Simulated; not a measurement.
Worked example: self-consistent single point of Li2Ga (Cmcm, 12 atoms in the cell) in the unnamed code.

Method of the run: r2SCAN, default PAW files made with PBE (plane waves; the unnamed code).

The change in words: 1 x 1 x 2 supercell, mesh divided and rounded up; kpoints.mp_grid.grid: 8 8 7 → 8 8 4. Reference geometry:
```
CELL_PARAMETERS angstrom
      2.28100    -4.77100     0.00000
      2.28100     4.77100     0.00000
      0.00000     0.00000     4.36400
ATOMIC_POSITIONS crystal
  Li 0.58800 0.41200 0.25000
  Li 0.41200 0.58800 0.75000
  Ga 0.92370 0.07630 0.25000
  Ga 0.07630 0.92370 0.75000
  Li 0.24300 0.75700 0.25000
  Li 0.75700 0.24300 0.75000
```

Reference input (self-consistent single point, DFT, r2SCAN, plane waves, default PAW files made with PBE): basis.ecutwfc = 500 eV; kpoints.mp_grid.grid = 8 8 7; hamiltonian.xc = r2scan; hamiltonian.pseudopotentials = {kind: paw} (the program's default PAW files); scf.occupations.method = gaussian; scf.occupations.width = 0.1 eV. This run's input differs from it in these lines:

Unnamed-code input:
```diff
@@ -4,10 +4,16 @@
     - [2.281000, 4.771000, 0.000000]
-    - [0.000000, 0.000000, 4.364000]
+    - [0.000000, 0.000000, 8.728000]
   atoms:
-    - { symbol: Li, position: [0.588000, 0.412000, 0.250000] }
-    - { symbol: Li, position: [0.412000, 0.588000, 0.750000] }
-    - { symbol: Ga, position: [0.923700, 0.076300, 0.250000] }
-    - { symbol: Ga, position: [0.076300, 0.923700, 0.750000] }
-    - { symbol: Li, position: [0.243000, 0.757000, 0.250000] }
-    - { symbol: Li, position: [0.757000, 0.243000, 0.750000] }
+    - { symbol: Li, position: [0.588000, 0.412000, 0.125000] }
+    - { symbol: Li, position: [0.588000, 0.412000, 0.625000] }
+    - { symbol: Li, position: [0.412000, 0.588000, 0.375000] }
+    - { symbol: Li, position: [0.412000, 0.588000, 0.875000] }
+    - { symbol: Ga, position: [0.923700, 0.076300, 0.125000] }
+    - { symbol: Ga, position: [0.923700, 0.076300, 0.625000] }
+    - { symbol: Ga, position: [0.076300, 0.923700, 0.375000] }
+    - { symbol: Ga, position: [0.076300, 0.923700, 0.875000] }
+    - { symbol: Li, position: [0.243000, 0.757000, 0.125000] }
+    - { symbol: Li, position: [0.243000, 0.757000, 0.625000] }
+    - { symbol: Li, position: [0.757000, 0.243000, 0.375000] }
+    - { symbol: Li, position: [0.757000, 0.243000, 0.875000] }
 basis:
@@ -15,3 +21,3 @@
 kpoints:
-  mp_grid: { grid: [8, 8, 7] }
+  mp_grid: { grid: [8, 8, 4] }
 hamiltonian:
```

Log, with long lists cut:

```
SCF iter   1: F=—  HF=-16805.925206 eV  |F-HF|=—  |Δ(HF+E_count)|=         —  Δρ=7.44e-3  dr2=1.23e-1  dr2_τ=1.13e-2  ethr=1.77e-3  ⟨swp⟩=7.8  Hψ=13275  notcnv=0  defer=37
all-band conjugate gradients solve this SCF's bands
preconditioner: auto → Kerker (q_TF=auto, 2.342 Å⁻¹)
SCF iter   2: F=—  HF=-16805.967954 eV  |F-HF|=—  |Δ(HF+E_count)|=   4.27e-2  Δρ=2.63e-3  dr2=3.37e-2  dr2_τ=2.08e-4  ethr=1.62e-4  ⟨swp⟩=2.0  Hψ=6208  notcnv=0  defer=363
   [... lines left out ...]
SCF iter   6: F=—  HF=-16805.961893 eV  |F-HF|=—  |Δ(HF+E_count)|=   5.37e-5  Δρ=4.17e-5  dr2=3.88e-6  dr2_τ=2.43e-8  ethr=5.29e-8  ⟨swp⟩=2.0  Hψ=3436  notcnv=0  defer=363
SCF iter   7: F=—  HF=-16805.961897 eV  |F-HF|=—  |Δ(HF+E_count)|=   4.24e-6  Δρ=9.33e-6  dr2=3.01e-7  dr2_τ=1.08e-9  ethr=5.10e-9  ⟨swp⟩=2.7  Hψ=5134  notcnv=0  defer=363
SCF iter   8: F=-16805.961897 eV  HF=-16805.961897 eV  |F-HF|=1.11e-8  |Δ(HF+E_count)|=   1.28e-7  Δρ=2.80e-6  dr2=2.89e-8  dr2_τ=9.19e-11  ethr=1.32e-10  ⟨swp⟩=10.3  Hψ=14741  notcnv=0
SCF 1 converged in 8 iterations: F = -16805.961897 eV  dr2 = 2.89e-8
Free energy (F): -16805.961897 eV
Internal energy: -16805.939796 eV  (E = F + TS)
E sigma→0 (E₀):  -16805.950847 eV
Entropy (-TS):   -0.022101 eV (-1.842 meV/atom)
Fermi energy:    4.932249 eV
--- Forces (eV/Å), atoms counted from 1 ---
  atom   1  Li     0.00000000     0.04011730     0.00000000
  atom   2  Li     0.00000000     0.04011730     0.00000000
  atom   3  Li    -0.00000000    -0.04011730    -0.00000000
  atom   4  Li    -0.00000000    -0.04011730    -0.00000000
  atom   5  Ga    -0.00000000    -0.07326743    -0.00000000
  atom   6  Ga    -0.00000000    -0.07326743    -0.00000000
  atom   7  Ga     0.00000000     0.07326743     0.00000000
  atom   8  Ga     0.00000000     0.07326743     0.00000000
   [... lines left out ...]
  atom  12  Li     0.00000000    -0.10813085    -0.00000000
--- Stress (GPa, compression-positive) ---
       -1.272192       0.000000       0.000000
        0.000000      -1.373771      -0.000000
        0.000000      -0.000000      -1.393453
  P = ⅓ Tr σ = -1.3465 GPa (-13.465 kbar)
  The stress holds the Pulay correction. Without it, at fixed plane waves, as pw.x and ABINIT print it: P = -1.3780 GPa
```

The run converged in 8 iterations. Against the reference run the free energy goes up by 2.0 meV/atom, the pressure moves little (-1.39 to -1.35 GPa) and the largest force goes from 0.093 to 0.108 eV/Å. The crystal itself is the same, so these shifts are k-mesh errors and no effect of the supercell: 4 points along the doubled axis match 8 along the original one, not 7.

The starting cell comes from a database of published, mostly measured structures (it also holds non-ambient and calculated ones), without a prior relaxation at this level. The unnamed code's pressure includes its estimate of the finite-basis (Pulay) stress.

Cost on one core of a shared machine: roughly 30 s.
